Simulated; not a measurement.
**TiTe2: Te → In**

The reference is TiTe$_{2}$ in the CdI2 type structure (space group P-3m1, No. 164; a = 3.784 Å, c = 6.602 Å; layered, stacked along the Cartesian z axis).

The change: every Te is replaced by In, then cell and atoms are relaxed.

All numbers come from r2SCAN+rVV10 (PAW; 500 eV plane waves; without spin-orbit coupling). Settings: 17×17×7 k-points, 0.05 eV Fermi–Dirac smearing, for the changed cell.

```
quantity                                  base          changed      shift
-----------------------------  ---------------  ---------------  ---------
lattice parameter a                    3.784 Å          3.138 Å   -0.646 Å
c/a ratio                                1.745            2.363     +0.618
space group                    P-3m1 (No. 164)  P-3m1 (No. 164)          –
shortest interatomic distance          2.765 Å          2.972 Å  +0.2064 Å
band gap                                  zero             zero          –
```

Whether these cells are dynamically stable was not tested. As relaxed here, TiIn2 is a hypothetical phase, not in the database extracts checked. All final runs are without spin polarisation. TiIn2 changed shape or symmetry markedly on relaxing and may have left the parent's structure type. TiIn2 has a high density of states at the Fermi level and may be magnetic at this level.
